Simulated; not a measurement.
Consider KF in the rock salt structure (space group Fm-3m, No. 225).

```
CELL_PARAMETERS angstrom
      0.00000     2.71037     2.71037
      2.71037     0.00000     2.71037
      2.71037     2.71037     0.00000
ATOMIC_POSITIONS crystal
  K  0.00000 0.00000 0.00000
  F  0.50000 0.50000 0.50000
```

Cartesian axes are those of the cell as printed.

Calculations: Kohn–Sham DFT with the PBE functional, run with PAW and 420 eV plane waves, scalar-relativistic without spin-orbit coupling.

Before the change:

The volume per atom is 19.91 Å³ and the valence-band top at Γ comes out as 0.00, 0.00, 0.00 eV. The band gap is 5.96 eV.

The change: biaxial strain −0.42 %, plane normal [111], relaxed out of plane (Cartesian); in-plane vectors clamped, the third vector and the atoms free.

Task: What does the calculation give for the volume per atom, valence-band top at Γ, band gap and in-plane stress after the change?

Result: The volume per atom falls by 0.10 Å³, from 19.91 Å³ to 19.81 Å³; the valence-band top at Γ (three highest levels, from the VBM) goes from 0.00, 0.00, 0.00 eV to 0.00, 0.00, -0.01 eV; the band gap increases by 0.02 eV (5.96 eV → 5.98 eV); the mean in-plane stress (compression positive) is +0.2 GPa.

Stability against distortions was not tested.
